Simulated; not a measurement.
LuIr2 (Fd-3m), PBEsol, DFPT electron-phonon coupling, linearised Boltzmann equation run with an electronic-structure code: phonon-limited resistivity 76.6 μΩ·cm at 300 K, 98.9 μΩ·cm at 400 K, current-weighted mean free path 3.5 nm, Drude plasma energy 2.63 eV.

### Question
Estimate the resistivity of a 80 nm square wire with diffuse walls from ρ ≈ ρ₀(1 + 3ℓ/4d).

### Answer
1 + 0.75 × 3.5/80 = 1.03, so ρ ≈ 79.1 μΩ·cm and a line 1 μm long has 124 Ω. The formula is the free-electron limit for d well above ℓ; grain boundaries add to it.

### Question
What is the classical skin depth at 1 GHz (nonmagnetic, μ₀ = 1.257×10⁻⁶ H/m)?

### Answer
δ = √(ρ/(π f μ₀)) = 13900 nm.

### Question
What temperature coefficient of resistance follows, and how does it compare with 1/T?

### Answer
(ρ₄₀₀ − ρ₃₀₀)/(100 K × ρ₃₀₀) = 2.91×10⁻³ K⁻¹, against 1/T = 3.33×10⁻³ K⁻¹ for a resistivity proportional to T. It lies lower, likely because thermal smearing samples bands that change quickly near the Fermi level.

A metal at this level (no band gap). Only scattering by harmonic phonons is included (no impurities, grain boundaries, electron-electron scattering or thermal expansion). Spin-orbit coupling is left out, which matters with elements this heavy. Halving the electron mesh (20x20x20) moves the resistivity by up to 2 % at 300 K, the mean free path by up to 5 %. Smearing 0.20 eV; phonons on a 3x3x3 q mesh, which this run doesn't test.

Formula and space group known from diffraction (Crystallography Open Database), not checked to be the room-temperature form: LuIr2 (Fd-3m).
